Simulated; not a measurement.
Start of a relaxation of (Ru,Co) alloy cell CoRu (hexagonal close-packed start) (started ferromagnetic), prepared with a machine-learned potential:

```
CELL_PARAMETERS angstrom
      1.30892    -6.80148    -4.18031
     -1.30978     6.80847    -4.19192
      6.55204     2.26577     4.18489
ATOMIC_POSITIONS crystal
  Co 0.53558 0.37373 0.15466
  Co 0.30089 0.50287 0.04519
  Ru 0.77420 0.99365 0.03952
  Ru 0.28122 0.98779 0.53997
  Ru 0.54443 0.61128 0.40276
  Ru 0.03734 0.11637 0.40900
  Ru 0.28967 0.75623 0.29165
  Co 0.78567 0.25561 0.29221
  Co 0.03643 0.87534 0.16200
  Co 0.54213 0.13175 0.92644
  Co 0.30165 0.25158 0.79965
  Co 0.54938 0.87433 0.67156
  Ru 0.05269 0.37857 0.67231
  Co 0.79731 0.49932 0.53592
  Ru 0.04257 0.63192 0.92096
  Ru 0.79718 0.75116 0.79454
  Ru 0.45317 0.13599 0.31938
  Co 0.20195 0.24312 0.19995
  Co 0.70702 0.74318 0.19953
  Ru 0.22217 0.76315 0.72032
  Ru 0.46389 0.38049 0.59476
  Co 0.95751 0.87045 0.58352
  Ru 0.21136 0.50941 0.45921
  Ru 0.70337 0.99016 0.44706
  Co 0.94021 0.62215 0.32765
  Co 0.45705 0.87234 0.08341
  Co 0.21504 0.00700 0.96073
  Co 0.46172 0.62334 0.84336
  Ru 0.97579 0.12904 0.83878
  Ru 0.69879 0.24314 0.70842
  Ru 0.95297 0.37154 0.08870
  Co 0.70961 0.50400 0.96688
```
Starting moments (μB, in the order of the record's atoms Co Co Ru Ru Ru Ru Ru Co Co Co Co Co Ru Co Ru Ru Ru Co Co Ru Ru Co Ru Ru Co Co Co Co Ru Ru Ru Co): 1.7 1.7 0.0 0.0 0.0 0.0 0.0 1.7 1.7 1.7 1.7 1.7 0.0 1.7 0.0 0.0 0.0 1.7 1.7 0.0 0.0 1.7 0.0 0.0 1.7 1.7 1.7 1.7 0.0 0.0 0.0 1.7.

Method: PBE (plane waves to 420 eV, PAW). No spin–orbit coupling. Its k-point mesh 5×5×5, Fermi–Dirac width 0.05 eV.

Held fixed: nothing of the cell; free forces relaxed under 0.03 eV/Å.

**Question.** What does it relax into, and how much energy is released?

**Answer.** The energy falls by 0.473 eV, and the end has space group P1.

```
CELL_PARAMETERS angstrom
      1.30881    -6.78030    -4.14117
     -1.31006     6.81059    -4.19073
      6.53925     2.24836     4.15872
ATOMIC_POSITIONS crystal
  Co 0.54074 0.37553 0.16213
  Co 0.29839 0.49909 0.04089
  Ru 0.78985 0.99765 0.04485
  Ru 0.28681 0.99674 0.53874
  Ru 0.54353 0.62178 0.41102
  Ru 0.03776 0.11819 0.41130
  Ru 0.28840 0.75179 0.28838
  Co 0.78618 0.25406 0.28860
  Co 0.03762 0.87452 0.16578
  Co 0.54058 0.12819 0.92039
  Co 0.29897 0.25360 0.80245
  Co 0.54493 0.87557 0.66937
  Ru 0.04506 0.37680 0.66949
  Co 0.79131 0.49780 0.53600
  Ru 0.04085 0.63013 0.91911
  Ru 0.79499 0.74948 0.79644
  Ru 0.45456 0.12768 0.32348
  Co 0.21098 0.24950 0.20493
  Co 0.70571 0.74021 0.20285
  Ru 0.21386 0.75537 0.71200
  Ru 0.45892 0.37739 0.58579
  Co 0.96103 0.87237 0.58480
  Ru 0.20888 0.50428 0.46019
  Ru 0.70680 0.99762 0.45487
  Co 0.94421 0.62175 0.32898
  Co 0.45742 0.87235 0.07800
  Co 0.21558 0.00818 0.96110
  Co 0.46299 0.62581 0.84160
  Ru 0.96357 0.12406 0.83652
  Ru 0.70550 0.24794 0.70843
  Ru 0.95847 0.37435 0.08625
  Co 0.70555 0.50022 0.96529
```
Starting moments (μB, in the order of the record's atoms Co Co Ru Ru Ru Ru Ru Co Co Co Co Co Ru Co Ru Ru Ru Co Co Ru Ru Co Ru Ru Co Co Co Co Ru Ru Ru Co): 1.7 1.7 0.0 0.0 0.0 0.0 0.0 1.7 1.7 1.7 1.7 1.7 0.0 1.7 0.0 0.0 0.0 1.7 1.7 0.0 0.0 1.7 0.0 0.0 1.7 1.7 1.7 1.7 0.0 0.0 0.0 1.7.
